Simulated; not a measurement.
Consider BeS in the zinc blende structure (space group F-43m, No. 216).

```
CELL_PARAMETERS angstrom
      0.00000     2.43806     2.43806
      2.43806     0.00000     2.43806
      2.43806     2.43806     0.00000
ATOMIC_POSITIONS crystal
  Be 0.00000 0.00000 0.00000
  S  0.25000 0.25000 0.25000
```

Cartesian axes are those of the cell as printed.

The values are results of PBE, no spin-orbit coupling, not measurements.

Base values:

| Property | Value |
|---|---|
| Valence-band top at Γ | 0.00, 0.00, 0.00 eV |

It is then changed as follows: compressive biaxial strain of 2.00 % in the plane normal to [001], as in epitaxy on a mismatched substrate; the out-of-plane cell vector and the atoms relax.

How does this affect the energy relative to the base?

The energy goes up by 6.5 meV/atom.

Estimate the effect on the valence-band top at Γ.

The valence-band top at Γ (three highest levels, from the VBM) changes from 0.00, 0.00, 0.00 eV to 0.00, 0.00, -0.20 eV.

The levels and masses belong to the bands next to the band gap. Whether these cells are dynamically stable was not tested.
